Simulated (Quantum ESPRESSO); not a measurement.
Input and output of a self-consistent single point for Sb₂Te₃ (R-3m, 10 atoms in the cell) (Quantum ESPRESSO).

Method of the run: LDA (PZ), PSlibrary PAW (LDA) pseudopotentials (plane waves; Quantum ESPRESSO).

The change in words: 1 x 1 x 2 supercell, mesh divided and rounded up; K_POINTS: automatic 5 5 5 0 0 0 → automatic 5 5 3 0 0 0. Reference geometry:
```xyz
5
Lattice="2.1304 1.2300 10.4865 -2.1304 1.2300 10.4865 0.0000 -2.4600 10.4865" Properties=species:S:1:pos:R:3 pbc="T T T"
Sb     0.0000     0.0000    19.0079
Sb     0.0000     0.0000    12.4517
Te     0.0000     0.0000    24.6185
Te     0.0000     0.0000     6.8411
Te     0.0000     0.0000     0.0000
```

Reference input (self-consistent single point, DFT, LDA (PZ), plane waves, PSlibrary PAW (LDA) pseudopotentials): ecutwfc = 40 Ry; ecutrho = 240 Ry; occupations = smearing; smearing = gaussian; degauss = 0.0099958 Ry; potentials = {Sb: Sb.pz-n-kjpaw_psl.1.0.0.UPF, Te: Te.pz-n-kjpaw_psl.1.0.0.UPF}; K_POINTS = automatic 5 5 5 0 0 0; conv_thr = 1e-10 Ry; mixing_beta = 0.4. This run's input differs from it in these lines:

```diff
@@ -10,3 +10,3 @@
   ibrav = 0
-  nat = 5
+  nat = 10
   ntyp = 2
@@ -26,13 +26,18 @@
 CELL_PARAMETERS angstrom
-   2.1304401956     1.2300102204    10.4865480000
-  -2.1304401956     1.2300102204    10.4865480000
-   0.0000000000    -2.4600204408    10.4865480000
+   2.1304400000     1.2300110000    10.4865480000
+  -2.1304400000     1.2300110000    10.4865480000
+   0.0000000000    -4.9200400000    20.9730960000
 ATOMIC_POSITIONS crystal
-Sb    0.6042000000    0.6042000000    0.6042000000
-Sb    0.3958000000    0.3958000000    0.3958000000
-Te    0.7825430000    0.7825430000    0.7825430000
-Te    0.2174570000    0.2174570000    0.2174570000
+Sb    0.6042000000    0.6042000000    0.3021000000
+Sb    0.6042000000    0.6042000000    0.8021000000
+Sb    0.3958000000    0.3958000000    0.1979000000
+Sb    0.3958000000    0.3958000000    0.6979000000
+Te    0.7825430000    0.7825430000    0.3912720000
+Te    0.7825430000    0.7825430000    0.8912720000
+Te    0.2174570000    0.2174570000    0.1087280000
+Te    0.2174570000    0.2174570000    0.6087280000
 Te    0.0000000000    0.0000000000    0.0000000000
+Te    0.0000000000    0.0000000000    0.5000000000
 K_POINTS automatic
-5 5 5  0 0 0
+5 5 3  0 0 0
```

The program printed (abridged):

```
     Self-consistent Calculation

     iteration #  1     ecut=    40.00 Ry     beta= 0.40

     Threshold (ethr) on eigenvalues was too large:
     Diagonalizing with lowered threshold

     total energy              =   -3454.12530058 Ry
     estimated scf accuracy    <       0.11287165 Ry

     iteration #  2     ecut=    40.00 Ry     beta= 0.40

     total energy              =   -3454.13647299 Ry
     estimated scf accuracy    <       0.05629946 Ry

     iteration #  3     ecut=    40.00 Ry     beta= 0.40

     total energy              =   -3454.14671610 Ry
     estimated scf accuracy    <       0.05408412 Ry

   [... 15 blocks of this kind left out ...]

     iteration # 19     ecut=    40.00 Ry     beta= 0.40

     total energy              =   -3454.15234046 Ry
     estimated scf accuracy    <          3.3E-10 Ry

     iteration # 20     ecut=    40.00 Ry     beta= 0.40
     End of self-consistent calculation

     the Fermi energy is     5.7502 ev

!    total energy              =   -3454.15234046 Ry
     estimated scf accuracy    <          1.8E-11 Ry
     smearing contrib. (-TS)   =      -0.00009039 Ry
     internal energy E=F+TS    =   -3454.15225007 Ry

     convergence has been achieved in  20 iterations

     Forces acting on atoms (cartesian axes, Ry/au):

     atom    1 type  1   force =     0.00000000    0.00004972    0.00374881
     atom    2 type  1   force =     0.00000000    0.00004976    0.00374882
     atom    3 type  1   force =    -0.00000000   -0.00004976   -0.00374882
     atom    4 type  1   force =     0.00000000   -0.00004972   -0.00374881
     atom    5 type  2   force =     0.00000000    0.00042449    0.00383018
   [... lines left out ...]

     Total force =     0.010753     Total SCF correction =     0.000009

          total   stress  (Ry/bohr**3)                   (kbar)     P=      -13.22
  -0.00009038   0.00000000   0.00000000          -13.30        0.00        0.00
   0.00000000  -0.00007845   0.00000610            0.00      -11.54        0.90
   0.00000000   0.00000610  -0.00010080            0.00        0.90      -14.83

   JOB DONE.
```

The run converged in 20 iterations. Against the reference run the free energy rises by 4.5 meV/atom, the pressure hardly changes (-1.42 to -1.32 GPa) and the largest force goes from 0.119 to 0.099 eV/Å. The supercell describes the same crystal, so these differences are errors of k-point sampling: the two meshes aren't equivalent and aren't converged to this level. The 5 5 3 mesh also breaks the threefold symmetry, hence the small y components of the forces and the unequal xx and yy stresses.

The starting cell comes from a database of computed structures (which also holds hypothetical and non-ambient phases and stackings), without a prior relaxation at this level. Its lattice was rescaled by a random factor within 2.5 % of one.

Cost on one core of a shared machine: roughly 20 min.
